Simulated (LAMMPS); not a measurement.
Molecular dynamics of Pd (fcc), a cell 112 Å long along the (110) normal (5600 atoms) with 66 % of it melted and the whole then held at 1460 K and zero normal pressure.

Computed with classical MD, pair style eam, the elements' _u3.eam files (universal-3 set of Foiles, Baskes and Daw), run in LAMMPS.

Give the direction, the interface speed (growth positive) as this potential yields it.

direction: the crystal melts back; interface speed (growth positive): -13 ± 1 m/s.
